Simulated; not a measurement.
A set of cells, compared by their size of the site moment on Cr.

Cell A: Cr (bcc, Im-3m), 2 atoms in the cell; spin state with PBE: moments up on 1 and down on 1 atoms, net moment 0.0 μB a cell, k-point mesh 20×20×20 on the run's own vectors.
```yaml
crystal:
  lattice:
    - [2.86406, 0.00000, 0.00000]
    - [0.00000, 2.86406, 0.00000]
    - [0.00000, 0.00000, 2.86406]
  atoms:
    - { symbol: Cr, position: [0.00000, 0.00000, 0.00000] }
    - { symbol: Cr, position: [0.50000, 0.50000, 0.50000] }
```
Directions of the spins with PBE, in the order of the atoms (0 for none): + -.

Cell B: Cr (diamond, Fd-3m), 2 atoms in the cell; this is a structure built by hand that this text hasn't matched to a measured one; spin state with PBE: moments up on 1 and down on 1 atoms, net moment 0.0 μB a cell, k-point mesh 20×20×20 on the run's own vectors.
```yaml
crystal:
  lattice:
    - [0.00000, 2.54995, 2.54995]
    - [2.54995, 0.00000, 2.54995]
    - [2.54995, 2.54995, 0.00000]
  atoms:
    - { symbol: Cr, position: [0.00000, 0.00000, 0.00000] }
    - { symbol: Cr, position: [0.25000, 0.25000, 0.25000] }
```
Directions of the spins with PBE, in the order of the atoms (0 for none): + -.

All numbers come from an electronic-structure code, plane waves with PAW, its PAW set soft_1, cutoff 420 eV, 500 eV for r2SCAN. Cell A is at rest with PBE in its antiferromagnetic state, and r2SCAN is a single point on it. Cell B was relaxed with PBE in a state without moments; its antiferromagnetic values at both levels are single points on that lattice, which was not relaxed again with the moments present. Neutral cells; Fermi-Dirac smearing of at most 0.10 eV in the solids, energies taken to zero width. The lattices are those relaxed with PBE, so at other levels the solids can be strained, which adds to the spread. Spin states are those reached from the starting moments, not proven ground states. A dispersion term ran beside these levels; it doesn't touch the electrons. Spin density integrated in a sphere around each atom; mean over the atoms, with the range where they differ.

Values (μB):

```json
[
 {"system": "A", "PBE": "0.95", "r2SCAN": "2.05"},
 {"system": "B", "PBE": "2.02", "r2SCAN": "2.67"}
]
```

With PBE the value of B exceeds that of A by 1.07 μB. With r2SCAN the value of B exceeds that of A by 0.62 μB.
